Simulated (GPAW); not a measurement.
A self-consistent single point of a (001) slab of Pd (cut from a parent of space group no. 225; 4 atoms in the cell) with GPAW.

Method: PBE, GPAW PAW datasets PBE (gpaw-data 1.0.1) (plane waves; GPAW 25.7.0).

The change in words: lattice scaled in the plane by 0.98. Reference geometry:
```
CELL_PARAMETERS angstrom
      2.71483     0.00000     0.00000
     -2.71483     2.71483     0.00000
      0.00000     0.00000    21.87600
ATOMIC_POSITIONS crystal
  Pd 0.00000 0.00000 0.45523
  Pd 0.00000 0.50000 0.36570
  Pd 0.00000 0.00000 0.63430
  Pd 0.00000 0.50000 0.54477
```

Reference input (self-consistent single point, DFT PBE, plane waves, GPAW PAW datasets PBE (gpaw-data 1.0.1)): mode = pw; ecut = 550 eV; xc = PBE; kpts = 11 11 1; mesh shift (steps) = 0 0 0; occupations.name = fermi-dirac; occupations.width = 0.05 eV; nbands = -10; convergence.density = 1e-05 e/electron; convergence.energy = 1e-05 eV/electron; symmetry.symmorphic = false; symmetry.tolerance = 0.0005. This run's input differs from it in these lines:

```diff
@@ -5,4 +5,4 @@
 atoms = Atoms(['Pd', 'Pd', 'Pd', 'Pd'],
-              cell=[[2.714827, 0.000000, 0.000000],
-                    [-2.714827, 2.714827, 0.000000],
+              cell=[[2.660530, 0.000000, 0.000000],
+                    [-2.660530, 2.660530, 0.000000],
                     [0.000000, 0.000000, 21.876000]],
```

The program printed (abridged):

```
     iter     time        total  log10-change:
                         energy   eigst   dens
iter:   1 --:--:--   -17.821211
iter:   2 --:--:--   -16.724373   -1.15  -1.22
iter:   3 --:--:--   -15.507267   -1.54  -1.29
iter:   4 --:--:--   -14.210069   -0.72  -1.39
iter:   5 --:--:--   -14.087843   -2.13  -1.82
iter:   6 --:--:--   -13.987936   -1.64  -1.91
iter:   7 --:--:--   -14.012153   -2.45  -2.13
iter:   8 --:--:--   -13.942311   -2.32  -2.25
iter:   9 --:--:--   -13.937779   -3.21  -2.75
iter:  10 --:--:--   -13.937608   -4.19  -3.16
iter:  11 --:--:--   -13.937636c  -4.69  -3.24
iter:  12 --:--:--   -13.937451c  -4.68  -3.27
   [... lines left out ...]
iter:  15 --:--:--   -13.937427c  -6.22  -3.81
   [... 2 lines left out ...]
iter:  18 --:--:--   -13.937425c  -6.21  -4.01
iter:  19 --:--:--   -13.937422c  -6.50  -4.29
iter:  20 --:--:--   -13.937423c  -7.29  -4.45
iter:  21 --:--:--   -13.937423c  -7.01  -4.42
iter:  22 --:--:--   -13.937423c  -7.55c -4.63
iter:  23 --:--:--   -13.937424c  -7.84c -4.66
iter:  24 --:--:--   -13.937423c  -8.41c -4.65
iter:  25 --:--:--   -13.937424c  -7.62c -4.60
iter:  26 --:--:--   -13.937424c  -7.69c -4.77
iter:  27 --:--:--   -13.937425c  -7.64c -4.85
iter:  28 --:--:--   -13.937424c  -7.85c -4.94
iter:  29 --:--:--   -13.937424c  -8.56c -5.17c
Converged after 29 iterations.

Dipole moment: (0.000000, -0.000000, -0.000000) |e|*Ang

Energy contributions relative to reference atoms: (reference = -548909.962872)

Kinetic:         +3.321467
Potential:      -18.798885
External:        +0.000000
XC:              +2.272047
Entropy (-ST):   -0.070931
Local:           -0.696587
SIC:             +0.000000
--------------------------
Free energy:    -13.972890
Extrapolated:   -13.937424

Showing only first 2 kpts
 Kpt  Band  Eigenvalues  Occupancy
  0    30     -0.04798    1.99996
  0    31      0.40355    1.69411
  0    32      0.53286    0.58872
  0    33      0.63552    0.10161

  1    30     -0.06749    1.99997
  1    31      0.01928    1.99983
  1    32      0.24846    1.98389
  1    33      0.60223    0.18869

Fermi level: 0.48914

No gap
No difference between direct/indirect transitions
Energy (eV): -13.937424

Forces in eV/Ang:
  0 Pd    0.00000   -0.00000   -0.14773
  1 Pd    0.00000    0.00000   -0.69004
  2 Pd    0.00000    0.00000    0.69004
  3 Pd    0.00000    0.00000    0.14773

Stress tensor:
    -0.029726     0.000000    -0.000000
     0.000000    -0.029726     0.000000
    -0.000000     0.000000    -0.027802
Stress (GPa, Voigt): [-4.7626 -4.7626 -4.4544  0.     -0.      0.    ]
```

The run converged in 29 iterations. GPAW prints stress with tension positive. Against the reference run the free energy goes up by 29.8 meV/atom and the largest force goes from 0.330 to 0.690 eV/Å.

The starting cell comes from a database of computed structures (which also holds hypothetical and non-ambient phases and stackings), without a prior relaxation at this level. The slab is cut from that crystal, and its faces are unrelaxed. Its lattice was rescaled in the plane by a random factor within 2.5 % of one. For this run, on top of that: lattice scaled in the plane by 0.98. Spin polarisation is off.

Cost on one core of a shared machine: roughly 4 min.
